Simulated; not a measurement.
Structure of amorphous Si26O58 on silicon (111) (periodic cell): The frame is taken from a snapshot of dynamics held at 1300 K (mean kinetic temperature of the stretch 1242 K), run with the CHGNet potential and a short-range wall. O atoms were pushed apart under 1.9 Å during the dynamics, to hinder bonds among them. The film was packed at a set density and make-up, and crystal atoms are held in the hot stages. The stretch lasted under a few ps.

```xyz
132
Lattice="7.7358 0.0000 0.0000 0.0000 13.3987 0.0000 0.0000 0.0000 22.1308" Properties=species:S:1:pos:R:3 pbc="T T T"
Si     1.4270     0.9427    21.7123
Si     7.6580     4.2123     0.6154
Si     1.7894     7.8650     0.0940
Si     7.6089    11.1217     0.2850
Si     5.7122     1.3574     1.1689
Si     3.4774     4.0752     0.0173
Si     5.2649     8.0431     0.2482
Si     3.4811    11.2959     0.5170
Si     7.7070    13.3586     1.0434
Si     1.9050     2.8965     0.9629
Si     7.4337     6.5957     1.1992
Si     1.6832     9.8841     1.1529
Si     3.6789    13.3525     1.3014
Si     5.5848     3.6875     1.0490
Si     3.8237     6.3542     0.8253
Si     5.5571    10.1526     1.2988
Si     0.0000     0.0000     3.4581
Si     1.9339     3.3497     3.4581
Si     0.0000     6.6994     3.4581
Si     1.9339    10.0490     3.4581
Si     3.8679     0.0000     3.4581
Si     5.8018     3.3497     3.4581
Si     3.8679     6.6994     3.4581
Si     5.8018    10.0490     3.4581
Si     0.0000     2.2331     4.2476
Si     1.9339     5.5828     4.2476
Si     0.0000     8.9325     4.2476
Si     1.9339    12.2821     4.2476
Si     3.8679     2.2331     4.2476
Si     5.8018     5.5828     4.2476
Si     3.8679     8.9325     4.2476
Si     5.8018    12.2821     4.2476
Si     0.1336     2.2379     6.5694
Si     1.8283     5.6772     6.7228
Si     0.4759     9.6506     7.3054
Si     2.2028    12.6601     6.3358
Si     4.7440     2.6341     6.4377
Si     6.1217     4.9431     6.5005
Si     4.4252     9.3878     6.4698
Si     6.0740    13.0768     6.3627
Si     2.7863     1.6512     8.1531
Si     0.8803     3.9266     7.9275
Si     2.9587     8.8087     8.0029
Si     0.3898    12.2045     7.6117
Si     6.0879     1.6249     7.7223
Si     3.9209     5.3657     7.5430
Si     6.2641     7.8974     6.9940
Si     4.3380    11.6097     7.1868
Si     0.9079     1.8661    18.7271
Si     5.1513     5.7501    19.5021
Si     0.1028     2.9112    13.4209
Si     7.3518     4.1753    19.8950
Si     1.4718     7.6683    12.1318
Si     4.8095     8.6735    19.1934
Si     0.3996     0.1803    14.2784
Si     1.8530    11.0168    14.5722
Si     3.1970     3.1857    11.9654
Si     2.4899     8.1266    14.7968
Si     2.4628     9.7613    20.0803
Si     4.8245     2.3331    19.6937
Si     6.1124     8.0196    11.8118
Si     0.2691     8.9097    16.3086
Si     5.5404    10.8998    11.5629
Si     5.5371     8.5519    14.9877
Si     6.3438    11.1616    14.5754
Si     3.5761     6.1928    10.7709
Si     6.5032     0.3923    10.5867
Si     3.6886     1.9730    17.2606
Si     4.5796     1.4740    14.3888
Si     7.3700    10.4607    18.8738
Si     2.8234    10.1476    10.7035
Si     2.6772    13.1964    15.7375
Si     6.4967    13.3510    19.2567
Si     1.3292    12.6807     9.4974
O      1.1694    12.1923    13.4609
O      6.6571    11.9323    18.5102
O      0.5850     4.7732    21.2557
O      0.0603    10.1284    14.8232
O      7.6197     7.4211    11.8506
O      3.9619    10.4493    11.6840
O      4.5909     8.4267    20.7953
O      5.1252     7.0910    18.5454
O      2.0970     0.9102     6.6814
O      1.8921     8.3587    20.6996
O      3.5662     4.7961    11.8755
O      3.3448     0.3724    17.1480
O      4.9437     0.6374    19.4835
O      1.3291     7.8043    15.8714
O      6.7794     5.7800    19.5527
O      0.3758     9.7465    17.6886
O      2.3703     0.6535     9.3993
O      0.7415     9.2038     5.8353
O      6.9633     8.8251     8.2467
O      1.8459     7.0739    13.6041
O      3.7729     5.6806     9.3176
O      5.2289    10.1865    15.2732
O      2.0475     6.8279    10.9121
O      2.7241     9.6860    14.4687
O      4.0000     7.9777    15.3649
O      6.8663    12.5720    15.3674
O      1.7415     9.2828    11.7899
O      0.8577    10.6045    19.8198
O      3.6270     0.0227    14.3453
O      3.9891     2.3625    15.7647
O      3.1585    10.9620    20.8642
O      0.5488     3.6453    18.7425
O      4.7348     2.7533    18.1903
O      5.8812    11.6268    13.1152
O      7.4132     1.2294    13.2648
O      7.3532     0.9540    18.3366
O      3.6975     3.0638    20.6447
O      6.1753     3.1962    20.3959
O      2.5004     3.0440     8.8674
O      3.4061     8.8758     9.5438
O      2.1599     2.1498    17.9260
O      5.8969    12.2297    10.2897
O      1.3631     0.7598    15.5374
O      5.9570     1.0074     9.1579
O      1.1169     1.4648    20.2357
O      5.9384     8.1122    13.4645
O      6.5307     8.1019    16.2279
O      1.9233    11.6891    16.1115
O      6.6750     7.9774     5.4905
O      3.3062     9.3098    18.6144
O      1.6565     2.8530    12.6675
O      6.0389     9.6777    19.1861
O      2.3030    11.4312    10.0299
O      6.3234     9.6305    11.0889
O      4.1446     2.3282    13.1185
O      6.3930     6.2069     7.4354
O      0.4515     0.0159    10.8568
O      4.8421     7.2467    11.0557
```

These are PBE, scalar-relativistic without spin-orbit coupling (plane waves to 420 eV, PAW) values and carry that method's errors. Sampling: a 2×1×1 Γ-centred mesh; Fermi-Dirac width 0.1 eV; no spin polarisation.

Question: What static pressure (without the ions' kinetic part) does the frame have on this sampling and cutoff?

Answer: 0.50 GPa

Question: Which atoms bear the largest forces, and how large is the r.m.s. force component?

Answer: Si71 (6.40 eV/Å along [-0.38, -0.91, -0.15]), Si63 (5.43 eV/Å along [0.03, 0.99, -0.15]), Si74 (5.10 eV/Å along [0.19, 0.61, 0.77]), O90 (5.07 eV/Å along [0.24, -0.42, -0.88]), Si52 (5.01 eV/Å along [0.33, 0.87, 0.37]), Si35 (4.92 eV/Å along [0.29, 0.28, 0.92]), O130 (4.81 eV/Å along [0.19, 0.92, 0.35]), Si49 (4.61 eV/Å along [-0.64, 0.76, 0.11]). The r.m.s. component is 1.57 eV/Å.
